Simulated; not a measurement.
Input and output of a self-consistent single point for a (101) slab of Al3Sc (cut from a parent of space group no. 221; 12 atoms in the cell) (unnamed code)

Method: PBE, PAW files (plane waves; the unnamed code).

Input as run:

Unnamed-code input:
```yaml
# Al3Sc
crystal:
  lattice:
    - [4.100000, 0.000000, 0.000000]
    - [0.000000, 5.798276, 0.000000]
    - [0.000000, 0.000000, 23.247900]
  atoms:
    - { symbol: Sc, position_ang: [-0.016129, 2.632817, 9.440135] }
    - { symbol: Sc, position_ang: [0.018024, 5.552702, 12.312018] }
    - { symbol: Sc, position_ang: [0.018729, 2.638459, 15.252087] }
    - { symbol: Al, position_ang: [2.063944, 1.203821, 8.006158] }
    - { symbol: Al, position_ang: [0.024366, 5.609432, 9.442483] }
    - { symbol: Al, position_ang: [2.058040, 4.117408, 8.016271] }
    - { symbol: Al, position_ang: [2.075305, 4.107348, 10.848214] }
    - { symbol: Al, position_ang: [-0.012079, 2.679320, 12.364210] }
    - { symbol: Al, position_ang: [2.015699, 1.258962, 10.909170] }
    - { symbol: Al, position_ang: [2.043182, 1.225929, 13.783680] }
    - { symbol: Al, position_ang: [-0.054345, 5.552615, 15.248391] }
    - { symbol: Al, position_ang: [2.065260, 4.147066, 13.864652] }
kpoints:
  mp_grid: { grid: [7, 5, 1] }
hamiltonian:
  xc: pbe
  pseudopotentials: { paw: { folder: ./paw }, kind: paw }
scf:
  occupations: { method: gaussian, width: 0.1 eV }
output:
  forces: true
  eigenvalues: true
  stress: true
```

Output, abridged:

```
WARN basis.ecutwfc = 420 eV, the default
WARN dft: RAYON_NUM_THREADS=1 ignored (pool sized by the plan → 1); use --threads N
Pseudopotentials: kind: paw
Pseudopotential: Sc, paw, valence charge 11
Pseudopotential: Al, paw, valence charge 3
Crystal: 12 atoms, lattice volume = 552.671 Å³
Basis set: ecut = 420 eV, 10787 PW (Γ), exchange–correlation on 60×80×320 points (8 copies of the dense FFT grid, shifted against one another)
Bands: 42, of which v1, the nominal top of the filled ones, is band 30 counted from 1 (29 counted from 0)
Symmetry: 1 space group operations
Space group: P1 (ITA 1), of the structure as read, at distance tolerance 8.2e-5 Å
k-points: 18 of 35 (time reversal used)
Initial density: superposition of atomic densities (neutral atoms: chi_scale 0, normalization atom)
Initial wavefunctions: pseudopotential atomic-orbital guess
Eigensolver: davidson
Functional: x = pbe(κ = 0.804, μ = 0.2195149727645171), c = pbe(β = 0.06672455060314922)
SCF iter   1: F=—  HF=-11249.640200 eV  |F-HF|=—  |Δ(HF+E_count)|=         —  Δρ=2.29e-2  dr2=3.24e1  ethr=3.10e-3  ⟨swp⟩=9.4  Hψ=4229  notcnv=0
all-band conjugate gradients solve this SCF's bands
preconditioner: auto → LDOS
SCF iter   2: F=—  HF=-11246.139079 eV  |F-HF|=—  |Δ(HF+E_count)|=    3.50e0  Δρ=1.21e-2  dr2=3.67e0  ethr=3.10e-3  ⟨swp⟩=4.2  Hψ=1895  notcnv=0  defer=83
SCF iter   3: F=—  HF=-11245.884338 eV  |F-HF|=—  |Δ(HF+E_count)|=   2.55e-1  Δρ=3.40e-3  dr2=3.33e-1  ethr=3.10e-3  ⟨swp⟩=3.2  Hψ=1443  notcnv=0  defer=87
SCF iter   4: F=—  HF=-11245.843148 eV  |F-HF|=—  |Δ(HF+E_count)|=   4.12e-2  Δρ=1.09e-3  dr2=3.32e-2  ethr=5.55e-4  ⟨swp⟩=2.7  Hψ=1444  notcnv=0  defer=84
SCF iter   5: F=—  HF=-11245.841819 eV  |F-HF|=—  |Δ(HF+E_count)|=   1.33e-3  Δρ=5.00e-4  dr2=3.83e-3  ethr=5.53e-5  ⟨swp⟩=2.0  Hψ=1152  notcnv=0  defer=84
SCF iter   6: F=—  HF=-11245.841554 eV  |F-HF|=—  |Δ(HF+E_count)|=   2.66e-4  Δρ=1.43e-4  dr2=4.63e-4  ethr=6.38e-6  ⟨swp⟩=2.1  Hψ=1152  notcnv=0  defer=84
SCF iter   7: F=—  HF=-11245.841570 eV  |F-HF|=—  |Δ(HF+E_count)|=   1.57e-5  Δρ=3.96e-5  dr2=3.41e-5  ethr=7.72e-7  ⟨swp⟩=2.4  Hψ=1005  notcnv=0  defer=84
SCF iter   8: F=—  HF=-11245.841479 eV  |F-HF|=—  |Δ(HF+E_count)|=   9.07e-5  Δρ=1.29e-5  dr2=1.67e-6  ethr=5.68e-8  ⟨swp⟩=2.0  Hψ=1012  notcnv=0  defer=84
SCF iter   9: F=—  HF=-11245.841480 eV  |F-HF|=—  |Δ(HF+E_count)|=   1.23e-6  Δρ=3.56e-6  dr2=1.86e-7  ethr=2.79e-9  ⟨swp⟩=2.1  Hψ=1029  notcnv=0  defer=84
SCF iter  10: F=-11245.841480 eV  HF=-11245.841480 eV  |F-HF|=1.18e-8  |Δ(HF+E_count)|=   1.09e-7  Δρ=1.48e-6  dr2=2.43e-8  ethr=1.67e-10  ⟨swp⟩=22.2  Hψ=4966  notcnv=0
SCF 1 converged in 10 iterations: F = -11245.841480 eV  dr2 = 2.43e-8
SCF converged after 10 iterations
Free energy (F): -11245.841480 eV
Harris-Foulkes:  -11245.841480 eV  (|F-HF|=1.18e-8)
Internal energy: -11245.793413 eV  (E = F + TS)
E sigma→0 (E₀):  -11245.817447 eV
Entropy (-TS):   -0.048067 eV (-4.006 meV/atom)
Fermi energy:    1.024382 eV
--- Per-component energies (eV) ---
  E_band       = -857.430970
  E_kinetic    = 820.002445
  E_local      = -23927.288400  (includes V_loc(G=0)·N_el)
  E_nonlocal   = 520.437194
  E_hartree    = 11426.969172
  E_xc         = -591.506491
  E_vxc        = -572.020062  (∫ρ·V_xc dr)
  E_paw        = -7198.374023  (= ΣΔE_a)
  E_vpaw       = -552.498219  (= ΣTr[D̂ρ^β])
  E_aug_tail   = 0.000106  (compensation charges beyond the density's cutoff)
  E_ewald      = 7703.966584
  E_smearing   = -0.048067  (= −TS)
  E_closure    = -0.000000  (closes the sum)
  Σ components = -11245.841480   (vs F -11245.841480, Δ=0.00e0)
--- Forces (eV/Å), atoms counted from 1 ---
  atom   1  Sc     0.17264441     0.47287445     0.18296046
  atom   2  Sc    -0.16917499     0.13527075    -0.08286966
  atom   3  Sc    -0.08853685     0.11103140    -0.14547645
  atom   4  Al    -0.04532610    -0.44857595     0.20936289
  atom   5  Al    -0.08649399    -0.38555855    -0.89858868
  atom   6  Al    -0.02202437     0.42143686     0.15124696
  atom   7  Al    -0.14581822     0.13402369     0.22611990
  atom   8  Al     0.05059206    -0.04494705    -0.18858058
  atom   9  Al     0.23216039    -0.24587136     0.00702957
  atom  10  Al     0.08687203    -0.06763853     0.35483599
  atom  11  Al     0.09257329     0.02940587     0.08268742
  atom  12  Al    -0.07746689    -0.11145031     0.10133064
  max |Σ_I F_I| component: 5.85e-5 eV/Å
--- Stress (GPa, compression-positive) ---
       -0.837900       0.022546      -0.014018
        0.022546      -1.198940       0.045227
       -0.014018       0.045227       0.186545
  P = ⅓ Tr σ = -0.6168 GPa (-6.168 kbar)
  The stress holds the Pulay correction. Without it, at fixed plane waves, as pw.x and ABINIT print it: P = -0.6272 GPa
--- Band table (eV; the first three rows and the last of 18) ---
  k-point 0: bands = ["-48.8008", "-47.9823", "-47.9143", "-27.6121", "-27.4008", "-27.3358", "-26.7088", "-26.6691", "-26.6549", "-26.6274", "-26.6222", "-26.5876", "-8.3351", "-7.1900", "-5.5463", "-4.1424", "-4.0444", "-3.1432", "-3.0588", [...]
  k-point 1: bands = ["-48.8008", "-47.9823", "-47.9143", "-27.6121", "-27.4008", "-27.3361", "-26.7090", "-26.6691", "-26.6554", "-26.6280", "-26.6217", "-26.5876", "-8.1568", "-7.0356", "-5.7611", "-4.9240", "-4.3651", "-3.1952", "-2.7102", [...]
  k-point 2: bands = ["-48.8008", "-47.9823", "-47.9143", "-27.6121", "-27.4008", "-27.3365", "-26.7092", "-26.6691", "-26.6561", "-26.6288", "-26.6209", "-26.5876", "-7.6405", "-6.9138", "-6.3472", "-5.4540", "-4.5964", "-3.7483", "-2.6107", [...]
  k-point 17: bands = ["-48.8000", "-47.9813", "-47.9132", "-27.6101", "-27.4210", "-27.3340", "-26.7061", "-26.6965", "-26.6521", "-26.6252", "-26.6194", "-26.6137", "-6.6587", "-5.6548", "-5.1524", "-4.4446", "-4.1867", "-3.8433", "-3.3644", [...]
```

The run converged in 10 iterations.

The starting cell has typed, rounded lattice constants, without a prior relaxation at this level. The slab is cut from that crystal, and its faces are unrelaxed. Its atoms were displaced at random. The two faces of this cut differ, and no dipole correction was used.
